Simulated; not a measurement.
Band offsets of ZnSe less GaAs at a (110) junction, both in the zinc blende type on the lattice of Ge, plain interfaces, from a 7/7 superlattice relaxed at PBE. Every level ran on that geometry; hybrids on coarser meshes.

Values marked by level come from PBE (plane waves to 420 eV, PAW); r2SCAN (plane waves to 500 eV, PAW); HSE06 (plane waves to 420 eV, PAW); HSE06 with spin-orbit coupling (plane waves to 420 eV, PAW). Geometries and values that name no level are of the first. Values not marked SOC have no spin–orbit coupling; PBE gaps are too small against experiment. Its k-point mesh 8×6×1, Fermi–Dirac width 0.01 eV. HSE06 ran on meshes of its own (5×4×5, 4×3×1, 4×3×4); its edges and gaps are taken over the mesh and over extra points off it, mostly where PBE has its edges.

| level | valence offset (eV) | conduction offset (eV) | alignment |
|---|---|---|---|
| PBE | -0.74 | +0.25 | type I |
| r2SCAN | -0.81 | +0.27 | type I |
| HSE06 edges, PBE line-up | ___ | ___ | ___ |
| HSE06 | ___ | ___ | – |
| HSE06+SOC | ___ | ___ | ___ |

Problem. Some entries are withheld; supply them.

Solution. 
- HSE06 edges, PBE line-up, valence offset (eV): -0.97
- HSE06 edges, PBE line-up, conduction offset (eV): +0.27
- HSE06 edges, PBE line-up, alignment: type I
- HSE06, valence offset (eV): -0.98
- HSE06, conduction offset (eV): +0.26
- HSE06+SOC, valence offset (eV): -0.97
- HSE06+SOC, conduction offset (eV): +0.25
- HSE06+SOC, alignment: type I

Against the last row, PBE's valence offset differs by +0.23 eV and its conduction offset by 0.00 eV (PBE less that row).
